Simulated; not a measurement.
Start of a relaxation of Co, three planes-slab on hcp Ru, six planes-slab (a run towards one local minimum of the spacing) (layers strained to one cell; started ferromagnetic):

```yaml
crystal:
  lattice:
    - [2.68011, 0.00000, 0.00000]
    - [-1.34005, 2.32104, 0.00000]
    - [0.00000, 0.00000, 35.09000]
  atoms:
    - { symbol: Ru, position: [0.33333, 0.66667, 0.25648] }
    - { symbol: Ru, position: [0.66667, 0.33333, 0.31827] }
    - { symbol: Ru, position: [0.33333, 0.66667, 0.38005] }
    - { symbol: Ru, position: [0.66667, 0.33333, 0.44184] }
    - { symbol: Ru, position: [0.33333, 0.66667, 0.50362] }
    - { symbol: Ru, position: [0.66667, 0.33333, 0.56540] }
    - { symbol: Co, position: [0.00000, 0.00000, 0.62952], spin: 1.7 }
    - { symbol: Co, position: [0.66667, 0.33333, 0.68652], spin: 1.7 }
    - { symbol: Co, position: [0.00000, 0.00000, 0.74352], spin: 1.7 }
```

Calculation: PBE+D3(BJ) (plane waves to 420 eV, PAW). Spin–orbit coupling is left out; the geometry lies near a switch of the D3 term's coordination numbers. Its k-point mesh 18×18×1, Fermi–Dirac width 0.05 eV. A dipole correction is on.

Held fixed: the whole cell; x and y of atoms 8, 9 are held; free forces relaxed under 0.012 eV/Å.

Question: What does it relax into, and how much energy is released?

Answer: The energy falls by 0.245 eV, and the end has space group P3m1, which the start had and the run cannot lower; the largest move of an atom within the cell is 0.322 Å (Co9).

```yaml
crystal:
  lattice:
    - [2.68011, 0.00000, 0.00000]
    - [-1.34005, 2.32104, 0.00000]
    - [0.00000, 0.00000, 35.09000]
  atoms:
    - { symbol: Ru, position: [0.33333, 0.66667, 0.26327] }
    - { symbol: Ru, position: [0.66667, 0.33333, 0.32232] }
    - { symbol: Ru, position: [0.33333, 0.66667, 0.38334] }
    - { symbol: Ru, position: [0.66667, 0.33333, 0.44507] }
    - { symbol: Ru, position: [0.33333, 0.66667, 0.50555] }
    - { symbol: Ru, position: [0.66667, 0.33333, 0.56633] }
    - { symbol: Co, position: [0.00000, 0.00000, 0.62562], spin: 1.7 }
    - { symbol: Co, position: [0.66667, 0.33333, 0.67936], spin: 1.7 }
    - { symbol: Co, position: [0.00000, 0.00000, 0.73435], spin: 1.7 }
```
